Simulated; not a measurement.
For zinc-blende LiH (model structure), PBE (PAW) gives:

```
Quantity                      Value
-------------------  --------------
lattice parameter a         4.287 Å
formation enthalpy   -0.369 eV/atom
```

**Question.** What does HSE06 (plane waves, PAW) give for the same quantities?

**Answer.** 
- lattice constant a: 4.272 Å (decreases by 0.3 %)
- formation enthalpy: -0.400 eV/atom (moves by -0.031 eV/atom)

Changes are worked out from the printed values.

Unless a cell is named, each level is at its own relaxed cell (PBE 9.85, HSE06 9.75 Å³/atom).

Caveats: exact exchange on metals is sensitive to the k mesh and can open a false gap (HSE06). The program's density-functional and Hartree–Fock values are scalar-relativistic unless marked +SOC, with PAW data made under PBE.

A model structure was made by putting elements into a prototype or built by hand; it is no filed structure, need not be a known phase, and can be a saddle point held by its symmetry.
